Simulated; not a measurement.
The parent structure is BaTiO3 in the cubic perovskite structure (space group Pm-3m, No. 221).

```xyz
5
Lattice="4.0192 0.0000 0.0000 0.0000 4.0192 0.0000 0.0000 0.0000 4.0192" Properties=species:S:1:pos:R:3 pbc="T T T"
Ba     0.0000     0.0000     0.0000
Ti     2.0096     2.0096     2.0096
O      2.0096     0.0000     2.0096
O      0.0000     2.0096     2.0096
O      2.0096     2.0096     0.0000
```

Cartesian axes are those of the cell as printed.

Method: plane-wave PAW DFT at the PBE level (unnamed code 420 eV), scalar-relativistic without spin-orbit coupling.

For the base:

```
Property     Value
--------  --------
Band gap   1.78 eV
Pressure  0.00 GPa
```

It is then changed as follows: biaxial strain −1.00 %, plane normal [111], relaxed out of plane (Cartesian); in-plane vectors clamped, the third vector and the atoms free.

Question: How does this affect the energy relative to the base?

Answer: The energy grows by 3.0 meV/atom.

Question: What happens to the band gap?

Answer: The band gap is nearly the same (1.78 eV against 1.79 eV).

Question: Estimate the effect on the out-of-plane strain.

Answer: The out-of-plane strain comes out as +0.53 %.

Question: Estimate the effect on the pressure.

Answer: The pressure (mean of the normal stresses, compression positive) goes from zero to 2.51 GPa.

No phonon test of stability was made. The final runs are not spin-polarised. Many cubic perovskites are stable only at high temperature; tilts and polar distortions were not tested. This is not the structure that BaTiO3 has at room temperature and ambient pressure.
